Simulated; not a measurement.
Coverage and cell size: H on the 1x1 (0001) surface of hexagonal WC (cut with top plane W), one adsorbate a cell, in each cell the lowest of the starts that converged. Energies against ½ H2(g), without dispersion, zero-point or thermal terms; small cells hold the layer to their symmetry. A negative adsorption energy means that the adsorbate is more stable on the surface than in its reference.

Computed with PBE (plane waves to 420 eV, PAW).

```tsv
area an adsorbate, end state	atoms	E_ads (eV)	height (Å)	Δ work function (eV)	rough cost
7 Å², bonded to 3 W	8	-0.67	1.07	(withheld)	about 60 core-seconds (a rough figure)
15 Å², bonded to 3 W	15	-0.77	1.01	-0.56	very roughly 13 core-minutes
30 Å², bonded to 3 W	29	-0.89	0.96	(withheld)	roughly 15 core-minutes
```

### Question
Complete the blanks.

### Answer

- 7 Å², bonded to 3 W, Δ work function (eV): -0.67
- 30 Å², bonded to 3 W, Δ work function (eV): -0.35
